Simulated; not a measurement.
## ZrO2, alloy series

Take ZrO2 (space group P4_2/nmc, No. 137; a = 3.584 Å, c = 5.177 Å) as the base.

The other end (x = 1) is HfO$_{2}$ (space group P4_2/nmc, No. 137): 10.96 Å³/atom, gap 4.57 eV; this end may not be an ambient phase.

Hf replaces a fraction x of Zr; each row is one arrangement (x, atoms in the cell, starting space group or random), fully relaxed.

Calculations: DFT with PBEsol, PAW potentials and a 420 eV plane-wave cutoff, without spin-orbit coupling.

Candidates:
(a) x(Hf) = 0.5, 12 atoms, P2_1/m (arrangement A)
(b) x(Hf) = 0.25, 12 atoms, I-42m
(c) x(Hf) = 0.75, 12 atoms, Pmm2
(d) x(Hf) = 0.5, 12 atoms, Pmmn

For the base:

| Quantity | Result |
|---|---|
| Band gap | 4.00 eV |

Task: Order them by band gap, lowest first.

Result: (b) x(Hf) = 0.25, 12 atoms, I-42m (4.11 eV), (d) x(Hf) = 0.5, 12 atoms, Pmmn (4.17 eV), (a) x(Hf) = 0.5, 12 atoms, P2_1/m (arrangement A) (4.21 eV), (c) x(Hf) = 0.75, 12 atoms, Pmm2 (4.38 eV)

Each cell is one ordered arrangement of few atoms, which overstates ordering effects compared with a random alloy. Spin-orbit coupling, missing from the scalar runs, can matter with Hf. Whether these cells are dynamically stable was not tested. This is not the structure that ZrO2 has at room temperature and ambient pressure. This is not the structure that HfO2 has at room temperature and ambient pressure.
